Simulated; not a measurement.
Troubleshooting the program: a failed run on Ge2Ru2Yb (I4/mmm, 5 atoms in the cell). The aim is a self-consistent single point with DFT, PBEsol, plane waves, default PAW files made with PBE.

Cell that was meant: a = 5.7110 Å, b = 5.7110 Å, c = 5.7110 Å, α = 136.85°, β = 136.85°, γ = 62.67°.

Part of the input:

Input:
```yaml
    - [2.100029, -2.100029, 4.878083]
    - [2.100029, 2.100029, -4.878083]
  atoms:
    - { symbol: Ge, position: [0.000000, 0.000000, 3.658562] }
    - { symbol: Ge, position: [0.000000, 0.000000, 6.097604] }
    - { symbol: Ru, position: [0.000000, 2.100029, 2.439042] }
    - { symbol: Ru, position: [2.100029, 0.000000, 2.439042] }
    - { symbol: Yb, position: [0.000000, 0.000000, 0.000000], spin: 1.0 }
kpoints:
  mp_grid:
    grid: [5, 5, 5]
```

Output, abridged:

```
SCF iter   1: F=—  HF=-30249.788649 eV  |F-HF|=—  |Δ(HF+E_count)|=         —  Δρ=2.40e-1 (↑2.22e-1 ↓2.40e-1)  dr2=1.95e2  dr2_m=4.61e-1  M=0.005 μB ∫|m|=0.042 μB  β_m=0.30  ethr=3.10e-3  ⟨swp⟩=18.3  Hψ=39880  notcnv=0
Mixer restart at iter 1: flushing history
all-band conjugate gradients solve this SCF's bands
preconditioner: auto → Resta (q_TF=auto, 2.717 Å⁻¹)
   [... lines left out ...]
SCF iter  22: F=-30234.523167 eV  HF=-30234.523167 eV  |F-HF|=2.55e-10  |Δ(HF+E_count)|=  7.35e-10  S|Δr|=    0.00e0  Δρ=5.32e-7 (↑4.51e-7 ↓5.32e-7)  dr2=3.90e-10  dr2_m=1.26e-10  M=0.000 μB ∫|m|=0.000 μB  β_m=0.96  ethr=1.16e-12  ⟨swp⟩=5.8  Hψ=20729  notcnv=0…
SCF iter  23: F=-30234.523167 eV  HF=-30234.523167 eV  |F-HF|=7.24e-10  |Δ(HF+E_count)|=  2.29e-10  S|Δr|=    0.00e0  Δρ=5.47e-7 (↑5.47e-7 ↓2.50e-7)  dr2=6.68e-10  dr2_m=3.30e-11  M=0.000 μB ∫|m|=0.000 μB  ethr=1.00e-12  ⟨swp⟩=6.9  Hψ=20963  notcnv=0
Error: refused after 23 iterations: one_centre_occupation = 2.56e0 (threshold 2.00e0); read on the Ru atom at site 2 (counted from 0), in its partial waves of l = 1. The loop had accepted its state. The figure is how many electrons the atom's PAW partial-wave expansion lays in one spin orbital inside its sphere. Of a state that the partial waves describe, at an atom whose sphere does not reach far into another's, it is at most what a level can hold: about one, and more with the corrected tetrahedra; the threshold leaves room over one. Most likely the run has filled a ghost state, a level that the dataset's projectors bind and the atom lacks (a dataset that is sound under one [...]
```

Q: What is wrong, and how is it fixed?

A: The fault is fractional and Cartesian coordinates mixed up. The same three numbers mean different points as fractional and as Cartesian coordinates. To fix it, make label and numbers agree, by changing either. The run ended without a result after 23 iterations.

An input that runs soundly differs in these lines (not the only fix; some lines may just follow from the change or write a value another way):
```diff
-    - { symbol: Ge, position: [0.000000, 0.000000, 3.658562] }
-    - { symbol: Ge, position: [0.000000, 0.000000, 6.097604] }
-    - { symbol: Ru, position: [0.000000, 2.100029, 2.439042] }
-    - { symbol: Ru, position: [2.100029, 0.000000, 2.439042] }
-    - { symbol: Yb, position: [0.000000, 0.000000, 0.000000], spin: 1.0 }
+    - { symbol: Ge, position_ang: [0.000000, 0.000000, 3.658562] }
+    - { symbol: Ge, position_ang: [0.000000, -0.000000, 6.097604] }
+    - { symbol: Ru, position_ang: [0.000000, 2.100029, 2.439042] }
+    - { symbol: Ru, position_ang: [2.100029, 0.000000, 2.439042] }
+    - { symbol: Yb, position_ang: [0.000000, 0.000000, 0.000000], spin: 1.0 }
```

With that input, the run converged in 44 iterations: free energy E − TS (on the zero of these files) -33819.0770 eV; Fermi level (on the code's own zero) 16.31 eV; pressure -0.18 GPa; largest force (vector length) 0.824 eV/Å; size of the cell's spin moment 0.60 μB (DFT, PBEsol, plane waves, default PAW files made with PBE).

On the sound input: the starting cell comes from a database of published, mostly measured structures (it also holds non-ambient and calculated ones), without a prior relaxation at this level. Its lattice was rescaled by a random factor within 2.5 % of one. With one magnetic atom in the cell only a parallel order is possible. With U or open f shells several self-consistent states can exist. The program's pressure includes its estimate of the finite-basis (Pulay) stress.
